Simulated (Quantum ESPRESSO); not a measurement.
## Effort and miss along a sweep of K_POINTS: Ca₄MgB₄C₂O₁₈H₆ (C2/m, 35 atoms in the cell)

Cell: a = 9.8807 Å, b = 9.8807 Å, c = 4.4566 Å, α = 100.88°, β = 100.88°, γ = 50.32°.

Method: PBEsol, GBRV 1.5 ultrasoft (PBESOL) pseudopotentials (plane waves; Quantum ESPRESSO).

Base settings: ecutwfc = 40 Ry; ecutrho = 200 Ry; occupations = smearing; smearing = marzari-vanderbilt; degauss = 0.0036749 Ry; K_POINTS = automatic 3 3 4 0 0 0; conv_thr = 1e-10 Ry.

Misses are taken against the tightest run, automatic 3 3 5 0 0 0, which need not be fully converged itself. The energy is the free energy per atom.

The count of work is k-points × plane waves × bands × iterations; it is no time, and leaves out set-up, grids and terms that scale otherwise. Core times come from one kind of shared machine and are given to one figure; runs under 30 s give none.

The starting cell comes from a database of published, mostly measured structures (it also holds non-ambient and calculated ones), without a prior relaxation at this level. Its lattice was rescaled by a random factor within 2.5 % of one. In the base run, forces exceed 1 eV/Å.

The runs (K_POINTS): automatic 1 1 1 0 0 0 | automatic 1 1 2 0 0 0 | automatic 2 2 3 0 0 0 | automatic 2 2 4 0 0 0 | automatic 3 3 4 0 0 0 | automatic 3 3 5 0 0 0.

Question: Which is the coarsest setting among those run that, with all tighter ones, holds the energy within 10 meV/atom of the reference, and what does it save?

Answer: automatic 1 1 2 0 0 0, off by 2.8 meV/atom; it needs 0.12 of the reference's count of work and about 0.2 of the reference's time.

Question: What does the step from automatic 1 1 2 0 0 0 to automatic 2 2 4 0 0 0 buy?

Answer: It takes the miss in the energy from 2.8 to 0.01 meV/atom, for 4.5 times the count of work and roughly 3 times the time.

```tsv
K_POINTS	energy less reference (meV/atom)	pressure less reference (GPa)	largest difference in the force on any atom (eV/Å)	count of work / reference	core time / reference (rough)
automatic 1 1 1 0 0 0	-34.09	-1.40	0.293	0.062	0.2
automatic 1 1 2 0 0 0	2.80	0.02	0.040	0.12	0.2
automatic 2 2 3 0 0 0	0.02	0.00	0.001	0.37	0.5
automatic 2 2 4 0 0 0	0.01	0.00	0.000	0.56	0.6
automatic 3 3 4 0 0 0	0.00	0.00	0.000	0.88	0.9
automatic 3 3 5 0 0 0	0.00	0.00	0.000	1.0	1
```
